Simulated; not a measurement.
## FeB: response to strain

Base system: FeB (space group Cmcm, No. 63; a = 2.8310 Å, b = 7.3842 Å, c = 2.9578 Å; ferromagnetic; a cell from a computed database, its experimental status unchecked; relaxed with 0.1 eV smearing). Axes: x, y, z lie along a, b, c of the conventional cell.

Strains are applied to the cell and any free atomic positions relax; under biaxial strain the out-of-plane vector relaxes too.

Computed with PBEsol, PAW, 420 eV (scalar-relativistic without spin-orbit coupling).

Notes on the quantities. pressure: mean of the normal stresses, compression positive.

```csv
variant,volume per atom,space group,largest site moment,pressure
base,7.73 Å³,Cmcm (No. 63),1.12 μB,0.0 GPa
"biaxial strain −4.27 %, plane normal [001], relaxed out of plane",7.51 Å³,Cmcm (No. 63),0.69 μB,6.9 GPa
"biaxial strain −1.86 %, plane normal [001], relaxed out of plane",7.63 Å³,Cmcm (No. 63),0.98 μB,3.4 GPa
isotropic strain −2.70 %,7.12 Å³,Cmcm (No. 63),0.98 μB,30.3 GPa
uniaxial strain ε_xx = −4.52 %,7.38 Å³,Cmcm (No. 63),0.95 μB,14.2 GPa
uniaxial strain ε_xx = −3.95 %,7.42 Å³,Cmcm (No. 63),0.98 μB,12.3 GPa
tensor shear ε_yz = +1.30 %,7.73 Å³,C2/m (No. 12),1.12 μB,0.2 GPa
```

The magnetic state is the one reached from the starting moments; the real material's order can differ, and small cells can't hold many antiferromagnetic ones. Whether these cells are dynamically stable was not tested.
